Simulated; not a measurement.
Partial pair distribution functions of a relaxed model of amorphous Si$_{80}$, broadened by 0.06 Å; density 2.31 g/cm³. All values below come from PBE, scalar-relativistic without spin-orbit coupling (plane waves to 420 eV, PAW).

A CHGNet melt-quench gave the starting glass, which DFT then relaxed. The hot cell started wider than the set density and was brought back towards it in steps. It is the lowest in DFT energy of 4 quenches. It is a model cell: composition and starting density were chosen by hand, and all elements were melted together. No dispersion term was used. Its density started from a set value of 2.35 and ended at 2.31 g/cm³. Cooling (nominally 58 K/ps over its main leg) ran many orders faster than in experiment, which tends to leave more defects and strain. Values belong to this one cell and scatter from quench to quench. Volume and shape were free in the relaxation. On a 2×2×2 Γ-centred mesh force components of up to 0.25 eV/Å stay, since the relaxation ran on one k-point at (1/4, 1/4, 1/4).

```
r (Å)  g Si-Si
-----  -------
2.10      0.00
2.20      0.26
2.30      3.31
2.40      5.61
2.50      1.85
2.60      0.32
2.70      0.23
2.80      0.14
2.90      0.07
3.00      0.13
3.10      0.26
3.20      0.37
3.30      0.47
3.40      0.78
3.50      1.10
3.60      1.38
3.70      1.82
3.80      2.00
3.90      1.86
4.00      1.66
4.10      1.52
4.20      1.08
4.30      0.98
4.40      0.87
4.50      0.69
4.60      0.65
4.70      0.84
4.80      0.77
4.90      0.57
5.00      0.62
5.10      0.74
5.20      0.82
5.30      0.92
5.40      0.85
5.50      1.02
5.60      1.28
5.70      1.35
5.80      1.46
```

Within 2.70 Å each Si has 4.08 Si neighbours on average.
